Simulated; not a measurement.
```xyz
24
Lattice="5.0191 5.0191 0.0000 -5.0149 5.0149 0.0000 0.0000 0.0000 6.8253" Properties=species:S:1:pos:R:3 pbc="T T T"
Pb     0.0000     0.0000     0.0039
Pb     0.0000     0.0000     3.4120
Pb     0.0021     5.0170     0.0153
Zr     0.0021     5.0170     3.3718
Zr     2.5095     2.5095     1.7117
Pb     2.5095     2.5095     5.1203
Pb    -2.5075     2.5075     1.7261
Pb    -2.5075     2.5075     5.0951
O      1.5619     1.5619     0.0725
O      1.5572     1.5572     3.3454
O      1.5393     6.5542     0.0005
O      1.5050     6.5199     3.4084
O      0.9871     4.0320     1.7804
O      0.9521     4.0670     5.0507
O     -4.0427     4.0427     1.7091
O     -4.0472     4.0472     5.1189
O     -0.9829     6.0020     1.7804
O     -0.9479     5.9670     5.0507
O     -0.9722     0.9722     1.7091
O     -0.9677     0.9677     5.1189
O      3.4572     3.4572     0.0725
O      3.4619     3.4619     3.3454
O     -1.5351     3.4798     0.0005
O     -1.5008     3.5141     3.4084
```

These are PBE (plane waves to 420 eV, PAW) values and carry that method's errors. Spin–orbit coupling is left out; with elements this heavy it can move edges by tenths of an eV. Its k-point mesh 4×4×4, Fermi–Dirac width 0.01 eV.

Give the composition and order of this alloy cell, and its volume, bond lengths and gap.

A 24-atom cell of (Pb,Zr)O2 started in the rutile structure, site fractions Pb 0.750, Zr 0.250, short-range order -0.33 among the nearest mixed sites of the first mixed sublattice (0 is random, a negative value favours unlike neighbours), space group Pmm2 at the end, an ordered arrangement that its symmetry holds.
The volume per atom is 14.32 Å³ and the O–Pb bonds (within 1.22 times the sum of covalent radii) is 2.204 Å on average, from 2.171 to 2.249 (36). The O–Zr bonds (within 1.22 times the sum of covalent radii) is 2.130 Å on average, from 2.115 to 2.154 (12) and the PBE gap over the mesh and listed points off it is 0.09 eV. This doesn't show a true gap: at Γ the highest filled state has marked Pb character and the lowest empty one is almost purely oxygen, an inverted order, so the bands may meet between the sampled points and the cell may be a semimetal in PBE.
